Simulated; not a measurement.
Functionals compared on the (100) surface of pyrite in its 1x1 cell (cut with top plane 2 S, bottom plane 2 S), outermost plane spacing 0.63 Å in the ideal cut, in the program (plane waves, PAW). The structure was relaxed with PBE; the other rows are single points on it, each with its references at the same level. Cutoff 420 eV (500 eV for r2SCAN). HSE06 used the coarser mesh 3x3x1.

Slab: 30 atoms, Fe10S20, 12.1 Å thick at the start; k 5x5x1, smearing 0.025 eV, dipole-corrected; all atoms relaxed; symmetry of the start imposed; no spin (magnetic order not tried), no spin-orbit, no U. These notes are the PBE run's.

```
functional  surface energy (J/m²)          rough cost of the single point
----------  ---------------------  --------------------------------------
PBE                          1.05                                       –
LDA                          1.51                  roughly 3 core-minutes
PBEsol                       1.34           around 4 core-minutes (rough)
RPBE                         0.82           around 3 core-minutes (rough)
r2SCAN                          ?             very roughly 5 core-minutes
HSE06                        1.11  about 60 core-minutes (a rough figure)
```

### Question
Complete the blanks.

### Answer

- r2SCAN, surface energy (J/m²): 1.19

The program is a quantum-chemistry and plane-wave code.
